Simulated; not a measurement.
## Ir: response to strain

The parent structure is Ir in the fcc (Cu type) structure (space group Fm-3m, No. 225; a = 3.8713 Å; relaxed with 0.1 eV smearing). Axes: x, y, z lie along the cube axes.

Strains are applied to the cell and any free atomic positions relax; under biaxial strain the out-of-plane vector relaxes too.

Computed with plane-wave PAW DFT at the PBE level (unnamed code 420 eV), no spin-orbit coupling, earlier PAW set.

Candidates:
(a) uniaxial strain ε_xx = −1.88 %
(b) biaxial strain +4.86 %, plane normal [001], relaxed out of plane
(c) strain tensor (xx, yy, zz, yz, xz, xy) = (−1.15, −0.75, −0.54, −0.27, −0.32, −0.91) %
(d) biaxial strain +0.65 %, plane normal [111], relaxed out of plane
(e) isotropic strain +3.48 %

Notes on the quantities. energy relative to the base: free energy F.

Task: Order them by energy relative to the base, lowest first.

Result: (d) biaxial strain +0.65 %, plane normal [111], relaxed out of plane (+2.9 meV/atom), (a) uniaxial strain ε_xx = −1.88 % (+9.7 meV/atom), (c) strain tensor (xx, yy, zz, yz, xz, xy) = (−1.15, −0.75, −0.54, −0.27, −0.32, −0.91) % (+15 meV/atom), (b) biaxial strain +4.86 %, plane normal [001], relaxed out of plane (+114 meV/atom), (e) isotropic strain +3.48 % (+148 meV/atom)

Stability against distortions was not tested. The final runs are not spin-polarised.
